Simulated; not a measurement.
A 49-atom cell of H interstitial in TiSi2 (Fddd), charge 0, off equilibrium (a step of a relaxation). These are PBE, PAW (plane waves to 420 eV) values and carry that method's errors. 4×5×4 shifted k-points, no spin polarisation. The relaxation began from host sites. No random moves were made, so the site's symmetry is held. Other starts of this defect can end lower.

```
49
Lattice="9.610 0.000 0.000 0.000 8.265 0.000 0.000 0.000 8.567" Properties=species:S:1:pos:R:3 pbc="T T T"
Ti     0.000     0.000     4.282
Ti     0.000     4.132     0.001
Ti     1.206     2.067     6.414
Ti     1.197     6.219     2.139
Ti     2.386    -0.003     0.018
Ti     2.402     4.132     4.287
Ti     3.605     2.068     2.147
Ti     3.602     6.203     6.430
Si    -0.013     1.487    -0.078
Si    -0.001     2.786     4.279
Si     0.001     5.478     4.279
Si     0.013     6.778    -0.078
Si     1.265     0.794     2.207
Si     1.207     3.432     2.140
Si     1.204     4.855     6.425
Si     1.207     7.560     6.417
Si     2.438     1.354     4.320
Si     2.416     2.794    -0.004
Si     2.419     5.475     0.007
Si     2.405     6.921     4.284
Si     3.609     0.712     6.450
Si     3.610     3.416     6.425
Si     3.606     4.853     2.150
Si     3.612     7.545     2.151
Ti     4.805     0.000     4.299
Ti     4.805     4.132     0.006
Ti     6.008     2.062     6.430
Ti     6.005     6.196     2.147
Ti     7.224     0.003     0.018
Ti     7.208     4.133     4.287
Ti     8.413     2.045     2.139
Ti     8.404     6.198     6.414
Si     4.807     1.344     0.010
Si     4.811     2.785     4.290
Si     4.799     5.479     4.290
Si     4.803     6.920     0.010
Si     5.998     0.719     2.151
Si     6.004     3.412     2.150
Si     6.000     4.848     6.425
Si     6.002     7.553     6.450
Si     7.205     1.344     4.284
Si     7.191     2.790     0.007
Si     7.194     5.470    -0.004
Si     7.172     6.911     4.320
Si     8.403     0.705     6.417
Si     8.406     3.410     6.425
Si     8.403     4.832     2.140
Si     8.345     7.470     2.207
H      0.000     0.000     0.896
```

**Question.** Which atoms (counted from 1) feel the largest forces, and how much energy is released by the end of this relaxation?

**Answer.** 
```
atom     Fx     Fy     Fz  size (eV/Å)
----  -----  -----  -----  -----------
H49    0.00   0.00  -0.42         0.42
Si12   0.13   0.10   0.15         0.22
Si9   -0.13  -0.10   0.15         0.22
Si13  -0.01  -0.09   0.11         0.14
Si48   0.01   0.09   0.11         0.14
```
Relaxation lowers the energy by 0.064 eV.
